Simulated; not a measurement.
## Variants of one calculation on CdI2 (P-3m1, 18 atoms in the cell)

```
CdI2
1.0
    4.19489     0.00000     0.00000
   -2.09745     3.63288     0.00000
    0.00000     0.00000    42.41606
Cd I
6 12
Direct
  0.33333   0.66667   0.25000
  0.66667   0.33333   0.75000
  0.00000   0.00000   0.41670
  0.00000   0.00000   0.58330
  0.00000   0.00000   0.08340
  0.00000   0.00000   0.91660
  0.66667   0.33333   0.37710
  0.33333   0.66667   0.62290
  0.33333   0.66667   0.12310
  0.66667   0.33333   0.87690
  0.33333   0.66667   0.95640
  0.66667   0.33333   0.04360
  0.66667   0.33333   0.54370
  0.33333   0.66667   0.45630
  0.33333   0.66667   0.78970
  0.66667   0.33333   0.21030
  0.00000   0.00000   0.71040
  0.00000   0.00000   0.28960
```

Base run A: PBE, PAW files run with an electronic-structure code, self-consistent single point.

Its settings: basis.ecutwfc = 420 eV; kpoints.mp_grid.grid = 6 6 1; hamiltonian.xc = pbe; hamiltonian.pseudopotentials = {kind: paw} (the program's default PAW files); scf.occupations.method = fixed.

The starting cell comes from a database of computed structures (which also holds hypothetical and non-ambient phases and stackings), without a prior relaxation at this level. Its lattice was rescaled by a random factor within 2.5 % of one. Spin-orbit coupling is off. In the base run, with a pressure of about 3 GPa the cell is away from its equilibrium volume at this level. The program's pressure includes its estimate of the finite-basis (Pulay) stress.

ΔF is the free energy per atom less that of run A. A dash stands where there is no value to compare (another energy zero or no entropy term, no result, no spin, no clean gap, or a mesh too coarse for one). Total energies depend on the potentials, the functional and any Hubbard or dispersion term, so they are compared only between runs that share all of them.

Run A gave: pressure (GPa) 3.07; largest force (eV/Å) 0.464; gap on the mesh (eV) 2.383; k-points 7.

Runs:
- B: kpoints.mp_grid.grid: 6 6 1 → 4 4 1
- C: hamiltonian.dispersion: default → d3bjatm [PBE-D3BJ-ATM]
- D: scf.convergence.dr2_threshold: default (1e-07 eV) → 1e-12 eV
- E: scf.mixing.algorithm: default (the program chose MSR1) → anderson; scf.mixing.beta: default → 0.7
- F: scf.mixing.preconditioner: default (the program chose Resta) → kerker
- G: scf.self_checks: default → high
- H: scf.mixing.algorithm: default (the program chose MSR1) → msr1

Problem. What does run B change against A?

Solution. The free energy rises by 9.1 meV/atom, the pressure goes from 3.07 to 3.22 GPa, the largest force moves little (0.464 to 0.463 eV/Å) and the gap on the mesh hardly changes (2.383 to 2.379 eV).

Problem. What does run C change against A?

Solution. The pressure goes from 3.07 to 1.66 GPa, the largest force moves little (0.464 to 0.458 eV/Å) and the gap on the mesh stays at 2.383 eV.

```csv
run,ΔF (meV/atom),pressure (GPa),largest force (eV/Å),gap on the mesh (eV),k-points
A,0.00,3.07,0.464,2.383,7
B,9.1,3.22,0.463,2.379,4
C,–,1.66,0.458,2.383,7
D,0.00,3.07,0.464,2.383,7
E,0.00,3.07,0.464,2.383,7
F,0.00,3.07,0.464,2.383,7
G,0.00,3.07,0.464,2.383,7
H,0.00,3.07,0.464,2.383,7
```

Keys are those of the program.
